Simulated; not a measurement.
White tin (β-Sn), treated with BLYP (PAW).

Run with plane-wave cutoff 520 eV, 20×20×20 k mesh, Fermi–Dirac smearing 0.05 eV, scalar-relativistic PAW data made under PBE.

The cell is scaled about its equilibrium volume:

Shape and atoms are relaxed at each volume.

```csv
V (Å³/atom),P (GPa),c (Å),a (Å)
29.942,1.59,3.271,6.051
30.566,0.75,3.295,6.091
31.190,0.00,3.319,6.131
31.813,-0.66,3.341,6.171
32.437,-1.25,3.367,6.208
```

Note: the equilibrium volume is over a tenth larger than the measured one. The structure is still that of β-Sn; BLYP is known to make the cells of heavy p-block metals too large.
